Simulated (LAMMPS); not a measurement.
One boundary with several potentials: a symmetric tilt boundary about [001] in Ni (fcc), boundary plane (850) of one grain on (8-50) of the other, Σ89.

The levels:
- EAM-type NiAlH_jea.eam.alloy: classical force field (static), pair style eam/alloy, file NiAlH_jea.eam.alloy (LAMMPS); Moody and Baskes, Modell Sim Mater Sci Eng, 3, 289-307 (1995)
- EAM-type smf7: classical force field (static), pair style eam, the elements' _smf7.eam files (smf7) (LAMMPS); Foiles, Phys Rev B 32, 7685 (1985)
- EAM-type universal-3 set of Foiles, Baskes and Daw: classical force field (static), pair style eam, the elements' _u3.eam files (universal-3 set of Foiles, Baskes and Daw) (LAMMPS); Foiles et al, Phys Rev B, 33, 7983 (1986)

```json
[
 {"potential": "EAM-type NiAlH_jea.eam.alloy", "energy": "1.10 J/m²", "excess volume": "0.38 Å", "lattice constant": "3.520 Å"},
 {"potential": "EAM-type smf7", "energy": "1.32 J/m²", "excess volume": "0.30 Å", "lattice constant": "3.520 Å"},
 {"potential": "EAM-type universal-3 set of Foiles, Baskes and Daw", "energy": "1.25 J/m²", "excess volume": "0.32 Å", "lattice constant": "3.520 Å"}
]
```
